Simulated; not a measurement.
Levels about the gap of amorphous Ti₃₀O₅₇ (87 atoms in a cell of 1148 Å³, 3.40 g/cm³; zone centre alone, so wide bands show as single levels with stretches between that a denser mesh fills), at the geometry that PBE relaxed, where it gives 0.0 GPa on a denser mesh. The participation number counts the atoms over which a state spreads; weights are charges in smoothed Voronoi cells. The levels come from a single point, so bond lengths are those of that geometry. Method of the levels: PBE, scalar-relativistic without spin-orbit coupling. Sampling: the zone centre alone; Fermi-Dirac width 0.01 eV; collinear spin, started from moments on atoms (at the end a net moment of 0.0 μB, with unpaired spins of both signs, a broken-symmetry state; no other order was tried). The usual formal charges leave 6 electrons over, so the level spacing at the Fermi energy parts defect or band states and needn't be the band gap. The levels on either side of the Fermi energy are both of spin down here. So small a spacing can change with the bands' dispersion over a denser mesh, so it is a value of this cell and mesh.

It comes from a melt-quench run on a machine-learned potential (CHGNet), relaxed afterwards by DFT. O atoms were pushed apart under 1.9 Å during the dynamics, to hinder bonds among them. The hot cell started wider than the set density and was brought back towards it in steps. It is the lowest in DFT energy of 4 quenches. It is a model cell: composition and starting density were chosen by hand, and all elements were melted together. No dispersion term was used. Its density started from a set value of 3.38 and ended at 3.40 g/cm³. The quench (nominally 240 K/ps over its main leg) was far faster than any real one, so the model tends to hold more defects than a real film. One small periodic cell is one sample of the glass; other quenches scatter about these values. Volume and shape were free in the relaxation. On a 2×2×2 Γ-centred mesh force components of up to 0.17 eV/Å stay, since the relaxation ran on the zone centre alone.

```csv
"E - E(highest filled), eV",filling,spin,participation number,largest on,weight O,weight Ti
-2.68,filled,dn,14.9,"O, 2 neighbours",0.93,0.07
-0.43,filled,up,10.3,"Ti, 6 neighbours",0.23,0.77
-0.34,filled,dn,11.6,"Ti, 6 neighbours",0.24,0.76
-0.21,filled,up,14.9,"Ti, 6 neighbours",0.24,0.76
-0.20,filled,dn,13.8,"Ti, 5 neighbours",0.23,0.77
-0.15,filled,up,12.7,"Ti, 5 neighbours",0.23,0.77
0.00,filled,dn,12.4,"Ti, 6 neighbours",0.19,0.81
0.20,empty,dn,26.1,"Ti, 6 neighbours",0.19,0.81
0.23,empty,up,23.2,"Ti, 6 neighbours",0.19,0.81
0.24,empty,dn,16.4,"Ti, 6 neighbours",0.19,0.81
0.25,empty,up,22.0,"Ti, 6 neighbours",0.18,0.82
0.27,empty,dn,10.2,"Ti, 6 neighbours",0.19,0.81
0.31,empty,up,15.9,"Ti, 5 neighbours",0.20,0.80
0.33,empty,dn,26.9,"Ti, 5 neighbours",0.19,0.81
```

Most localised among these is the empty level at +0.27 eV, on a Ti atom, which has 6 neighbours (O 1.93 Å, O 1.95 Å, O 1.98 Å, O 2.03 Å, O 2.07 Å, O 2.10 Å).
